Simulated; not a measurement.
# Quick settings and what they miss: Sr2Sb (I4/mmm, 6 atoms in the cell)

Self-consistent single point.

```
Sr2Sb
1.0
   -2.53266     2.53266     8.93618
    2.53266    -2.53266     8.93618
    2.53266     2.53266    -8.93618
Sr Sb
4 2
Cartesian
  2.53266   0.00000   0.00000
  0.00000   2.53266   0.00000
  0.00000   0.00000   5.75329
  0.00000   0.00000  12.11906
  0.00000   0.00000   2.40687
  0.00000   0.00000  15.46548
```

Level of theory: PBEsol, PAW files made with PBE (plane waves).

Base settings: basis.ecutwfc = 420 eV; kpoints.mp_grid.grid = 7 7 7; hamiltonian.xc = pbesol; hamiltonian.pseudopotentials = {kind: paw} (the program's default PAW files); scf.occupations.method = fermi_dirac; scf.occupations.width = 0.1 eV.

Tight run (finer mesh or higher cutoff; not a proven limit): basis.ecutwfc: 420 eV → 590 eV; kpoints.mp_grid.grid: 7 7 7 → 10 10 10; scf.convergence.dr2_threshold: default (1e-07 eV) → 1e-09 eV. It gave Fermi level (on the code's own zero) 7.73 eV; pressure -1.54 GPa; largest force (vector length) 0.069 eV/Å.

Quick runs, as changes from the base:
- A: the base itself
- B: basis.ecutwfc: 420 eV → 210 eV; kpoints.mp_grid.grid: 7 7 7 → 4 4 4
- C: basis.ecutwfc: 420 eV → 335 eV; kpoints.mp_grid.grid: 7 7 7 → 2 2 2
- D: basis.ecutwfc: 420 eV → 210 eV; kpoints.mp_grid.grid: 7 7 7 → 2 2 2
- E: basis.ecutwfc: 420 eV → 335 eV; kpoints.mp_grid.grid: 7 7 7 → 6 6 6; scf.convergence.dr2_threshold: default (1e-07 eV) → 0.0001 eV
- F: kpoints.mp_grid.grid: 7 7 7 → 4 4 4; scf.occupations.width: 0.1 eV → 0.272 eV; kpoints.mp_grid.shift: default → 0.5 0.5 0.5

Energies are extrapolated to zero smearing width, which holds to low order in the width alone.

The count of work is k-points × plane waves × bands × iterations; it is no time. 

Pressures in the table are the program's without its Pulay estimate, at a fixed set of plane waves; the tight run's value above holds the estimate.

The starting cell comes from a database of computed structures (which also holds hypothetical and non-ambient phases and stackings), without a prior relaxation at this level. Its lattice was rescaled by a random factor within 2.5 % of one. The run gives no clean gap (levels at the Fermi energy touch, overlap or are partly filled at this smearing), which alone does not show that the compound is a metal.

```tsv
run	energy less tight (meV/atom)	pressure less tight (GPa)	largest miss in a force vector (eV/Å)	count of work / tight
A	0.3	0.00	0.001	0.20
B	1004.9	-24.91	0.049	0.020
C	59.8	-0.05	0.164	0.013
D	1096.4	-25.59	0.197	0.0062
E	3.0	-0.10	0.004	0.074
F	7.8	0.02	0.080	0.060
```

Among the runs at the tight run's level, the energy misses run from 0.3 to 1096.4 meV/atom.

Keys are those of the program.
